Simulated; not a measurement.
Consider Rh in the fcc (Cu type) structure (space group Fm-3m, No. 225; a = 3.832 Å; relaxed with 0.1 eV smearing). Axes: x, y, z lie along the cube axes.

The values are results of PBE, PAW, 420 eV (scalar-relativistic without spin-orbit coupling), not measurements.

Strains are applied to the cell and any free atomic positions relax.

One change was made to it. Results:

```json
[
 {"quantity": "shortest interatomic distance", "base": "5.120 bohr", "after": "5.091 bohr"},
 {"quantity": "energy relative to the base (free energy F)", "base": "0 meV/atom", "after": "+1.0 meV/atom"}
]
```

### Question
Which change produced these results?
A. tensor shear ε_xy = +2.00 %
B. tensor shear ε_xy = +0.57 %
C. tensor shear ε_xy = +1.71 %

### Answer
B, tensor shear ε_xy = +0.57 %. For comparison, the energy relative to the base in the other runs: tensor shear ε_xy = +2.00 % gives +13 meV/atom; tensor shear ε_xy = +1.71 % gives +9.3 meV/atom.

Whether these cells are dynamically stable was not tested. The final runs are not spin-polarised.
